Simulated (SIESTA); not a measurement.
Sensitivity of a calculation on SnS (Cmcm, 4 atoms in the cell) to its settings

```xyz
4
Lattice="2.0740 -5.7400 0.0000 2.0740 5.7400 0.0000 0.0000 0.0000 4.1770" Properties=species:S:1:pos:R:3 pbc="T T T"
Sn     2.0740    -4.3624     1.0442
Sn     2.0740     4.3624     3.1327
S      2.0740    -1.7335     1.0442
S      2.0740     1.7335     3.1327
```

Base run A: LDA PW92, numerical atomic orbitals TZP, PseudoDojo LDA standard norm-conserving potentials (rewritten from UPF to PSML) in SIESTA, self-consistent single point.

Its settings: XC.functional = LDA; XC.authors = PW92; potentials = PseudoDojo LDA standard; PAO.BasisSize = TZP; PAO.EnergyShift = 0.01 Ry; MeshCutoff = 300 Ry; kgrid.MonkhorstPack = 7 7 7 shifted by 0.5 0.5 0.5; OccupationFunction = MP; OccupationMPOrder = 0; ElectronicTemperature = 100 meV; MaxSCFIterations = 150; SCF.Mixer.Method = Pulay; SCF.Mixer.Weight = 0.2; SCF.Mixer.History = 6; SCF.DM.Tolerance = 1.0E-05.

Cmcm is the high-temperature phase of SnS. The cell was measured at 905 K and is used without a prior relaxation at this level, so the static pressures also carry its thermal expansion. Values carry the incompleteness of an atom-centred basis. In the base run, with a pressure of about -6 GPa the cell is away from its equilibrium volume at this level. The shifted mesh does not hold Γ, so a gap read on it misses any band edge there. The gap on the mesh depends on which k-points are sampled: its change in run D is an effect of the mesh alone, and that in run E mixes mesh and functional.

ΔF is the free energy per atom less that of run A. A dash stands where there is no value to compare (another energy zero or no entropy term, no result, no spin, no clean gap, or a mesh too coarse for one). Absolute energies have different zeros for different potentials, functionals, Hubbard and dispersion terms and are not compared across them.

```tsv
run	change	ΔF (meV/atom)	pressure (GPa)	largest force (eV/Å)	gap on the mesh (eV)	k-points
A	base	0.00	-5.73	0.423	0.725	196
B	XC.functional: LDA → GGA; XC.authors: PW92 → BLYP; pseudopotentials: PseudoDojo LDA standard → PseudoDojo PBE standard [GGA BLYP]	–	3.11	0.202	0.859	196
C	XC.functional: LDA → GGA; XC.authors: PW92 → PBEsol; pseudopotentials: PseudoDojo LDA standard → PseudoDojo PBEsol fully relativistic; Spin: default → spin-orbit; DM.InitSpin: default → [1 0.00 0.00 0.00, 2 0.00 0.00 0.00, 3 0.00 0.00 0.00, 4 0.00 0.00 0.00] [GGA PBEsol with spin-orbit coupling]	–	-4.27	0.346	0.736	343
D	kgrid.MonkhorstPack: 7 7 7 shifted by 0.5 0.5 0.5 → 7 7 7 shifted by 0.0 0.0 0.5	0.01	-5.73	0.423	0.858	196
E	XC.functional: LDA → GGA; XC.authors: PW92 → PBEsol; pseudopotentials: PseudoDojo LDA standard → PseudoDojo PBEsol standard; kgrid.MonkhorstPack: 7 7 7 shifted by 0.5 0.5 0.5 → 4 4 4 shifted by 0.5 0.5 0.5 [GGA PBEsol]	–	-4.29	0.326	0.987	32
F	lattice scaled by 1.015; MeshCutoff: 300 Ry → 180 Ry	47.4	-7.56	0.636	0.766	196
G	MaxSCFIterations: 150 → 300; SCF.Mixer.History: 6 → 1	0.00	-5.73	0.423	0.725	196
H	PAO.SoftDefault: default → false	18.9	-5.49	0.448	0.719	196
I	PAO.EnergyShift: 0.01 Ry → 0.005 Ry	-221.4	-5.07	0.434	0.723	196
```

Run B against A: The pressure goes from -5.73 to 3.11 GPa, the largest force goes from 0.423 to 0.202 eV/Å and the gap on the mesh goes from 0.725 to 0.859 eV.

Run G against A: The free energy is nearly the same (within 1 meV/atom), the pressure stays at -5.73 GPa, the largest force stays at 0.423 eV/Å and the gap on the mesh stays at 0.725 eV.

Run H against A: The free energy rises by 18.9 meV/atom, the pressure goes from -5.73 to -5.49 GPa, the largest force goes from 0.423 to 0.448 eV/Å and the gap on the mesh moves little (0.725 to 0.719 eV).
